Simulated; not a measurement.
A calculation on SnBi2Te4 (R-3m, No. 166, 7 atoms in the primitive cell, a and c given for the hexagonal cell; start mp-38605) returned lattice constant a 4.470 Å, lattice parameter c 43.192 Å, cohesive energy 2.81 eV/atom, band gap 0.57 eV.

Q: Which level of theory produced these numbers?
(A) PBEsol
(B) PBE-D3(BJ)
(C) LDA
(D) PBE

A: D, PBE

The others give: PBE-D3(BJ) 4.407 Å, 41.228 Å, 3.23 eV/atom, 0.32 eV; LDA 4.368 Å, 40.679 Å, 3.67 eV/atom, 0.21 eV; PBEsol 4.399 Å, 41.212 Å, 3.19 eV/atom, 0.28 eV.

Unless a cell is named, each level is at its own relaxed cell (LDA 32.01, PBE 35.59, PBE-D3(BJ) 33.02, PBEsol 32.90 Å³/atom).

Levels without +SOC have no spin–orbit coupling; where heavier elements are present it shifts gaps, mostly down, and can invert bands. Density-functional gaps are differences of (generalised) Kohn–Sham levels.

Caveats: the relaxation could not lower the start's symmetry, so the cell can be a saddle point above a distorted one (PBE-D3(BJ), LDA, PBEsol, PBE). The PBE-D3(BJ) runs warned that an interatomic distance lies near a switch of the dispersion term, which can move that level's cell. The program's density-functional and Hartree–Fock values are scalar-relativistic unless marked +SOC, with PAW data made under PBE.

A start named mp-… is a Materials Project structure, which need not be a measured phase.
